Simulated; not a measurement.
```yaml
crystal:
  lattice:
    - [-5.56730, 5.56739, 5.56723]
    - [5.56796, -5.56800, 5.56850]
    - [5.56749, 5.56818, -5.56784]
  atoms:
    - { symbol: Si, position: [0.99254, 0.24963, 0.74162] }
    - { symbol: Si, position: [0.99893, 0.49736, 0.49917] }
    - { symbol: Si, position: [0.00494, 0.74964, 0.25381] }
    - { symbol: Ge, position: [0.25187, 0.99579, 0.74455] }
    - { symbol: Ge, position: [0.99891, 0.00414, 0.00617] }
    - { symbol: Si, position: [0.24890, 0.24961, 0.50024] }
    - { symbol: Ge, position: [0.24513, 0.49580, 0.25159] }
    - { symbol: Si, position: [0.50043, 0.75023, 0.75442] }
    - { symbol: Ge, position: [0.25446, 0.75553, 0.00026] }
    - { symbol: Si, position: [0.50121, 0.00579, 0.50081] }
    - { symbol: Si, position: [0.50193, 0.25033, 0.25612] }
    - { symbol: Si, position: [0.74506, 0.49423, 0.74537] }
    - { symbol: Ge, position: [0.50117, 0.49892, 0.99400] }
    - { symbol: Ge, position: [0.74861, 0.74451, 0.49963] }
    - { symbol: Si, position: [0.75180, 0.00780, 0.25210] }
    - { symbol: Si, position: [0.75421, 0.25040, 0.99994] }
    - { symbol: Ge, position: [0.24484, 0.49556, 0.99477] }
    - { symbol: Si, position: [0.24894, 0.74396, 0.74405] }
    - { symbol: Si, position: [0.25183, 0.00159, 0.49547] }
    - { symbol: Ge, position: [0.50551, 0.24879, 0.00458] }
    - { symbol: Si, position: [0.25427, 0.24998, 0.25683] }
    - { symbol: Si, position: [0.49881, 0.49821, 0.74264] }
    - { symbol: Ge, position: [0.49882, 0.75515, 0.50497] }
    - { symbol: Si, position: [0.74572, 0.00205, 0.00194] }
    - { symbol: Si, position: [0.50566, 0.00564, 0.25568] }
    - { symbol: Si, position: [0.74806, 0.25001, 0.74933] }
    - { symbol: Si, position: [0.75124, 0.49445, 0.50139] }
    - { symbol: Ge, position: [0.99497, 0.74485, 0.99874] }
    - { symbol: Ge, position: [0.75511, 0.75631, 0.25007] }
    - { symbol: Ge, position: [0.00050, 0.00438, 0.75050] }
    - { symbol: Si, position: [0.00047, 0.25117, 0.49811] }
    - { symbol: Si, position: [0.99515, 0.49822, 0.25116] }
```

The mixing enthalpy is taken against the end members in the diamond type, relaxed in the same cell and mesh.

The numbers are results of PBE (plane waves to 420 eV, PAW), not measurements. No spin–orbit coupling; PBE gaps are too small against experiment. Its k-point mesh 3×3×3, Fermi–Dirac width 0.01 eV.

Question: Give the composition and order of this alloy cell, and its volume, bond lengths, mixing enthalpy and gap.

Answer: A 32-atom cell of (Si,Ge) started in the diamond structure, site fractions Si 0.625, Ge 0.375, short-range order +0.33 in the first shell of the mixed sites (0 is random, a negative value favours unlike neighbours), space group P1 at the end.
- volume per atom = 21.58 Å³
- Si–Si bonds = 2.381 Å on average, from 2.366 to 2.396 (30)
- Ge–Si bonds = 2.420 Å on average, from 2.408 to 2.433 (20)
- Ge–Ge bonds = 2.465 Å on average, from 2.453 to 2.475 (14)
- mixing enthalpy per site of the mixed sublattice = 14 meV
- departure of the mean lattice parameter from Vegard's line = -0.2 %
- PBE gap over the mesh and listed points off it = 0.55 eV
